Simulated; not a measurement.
This concerns the formation energy of Zr2SiN (P6₃/mmc) from the elements. Reaction: Si (diamond) + 2 Zr (hcp) + 1/2 N2 (gas) → Zr2SiN (P6₃/mmc). Negative: the products are lower in energy. The value is per atom of the solid.

Zr2SiN (P6₃/mmc), 8 atoms in the cell; this is a structure built by hand that this text hasn't matched to a measured one, k-point mesh 12×12×4 on the run's own vectors.
```
Zr2NSi
1.0
    3.26597     0.00000     0.00000
   -1.63299     2.82841     0.00000
    0.00000     0.00000    13.45268
Zr Si N
4 2 2
Cartesian
  1.63299   0.94280   8.00961
  0.00000   1.88561   5.44307
  0.00000   1.88561   1.28327
  1.63299   0.94280  12.16941
  1.63299   0.94280   3.36317
  0.00000   1.88561  10.08951
  0.00000   0.00000   6.72634
  0.00000   0.00000   0.00000
```

Si (diamond, Fd-3m), 2 atoms in the cell, k-point mesh 10×10×10 on the run's own vectors. Conventional cell: a = b = c = 5.4700 Å, α = β = γ = 90.00°.

Zr (hcp, P6₃/mmc), 2 atoms in the cell, k-point mesh 24×24×12 on the run's own vectors. Conventional cell: a = 3.2306 Å, b = 3.2306 Å, c = 5.1778 Å, α = 90.00°, β = 90.00°, γ = 120.00°.

An isolated N2 molecule (singlet) in a box of 11 × 11 × 13 Å.

All numbers come from an electronic-structure code, plane waves with PAW, the program's default PAW set, cutoff 500 eV. The structures are at rest with PBE; other levels are single points on them. Neutral cells; Fermi-Dirac smearing of at most 0.10 eV in the solids, energies taken to zero width. The lattices are those relaxed with PBE, so at other levels the solids can be strained. A dispersion term (D3(BJ), or D4 for r2SCAN) was computed beside these levels and is taken off wherever the name lacks it. No zero-point or thermal terms. Cells are local rest points, mostly with their start's symmetry.

### Question
What value does r2SCAN give?

### Answer
-1.25 eV/atom, for Si (diamond) + 2 Zr (hcp) + 1/2 N2 (gas) → Zr2SiN (P6₃/mmc).
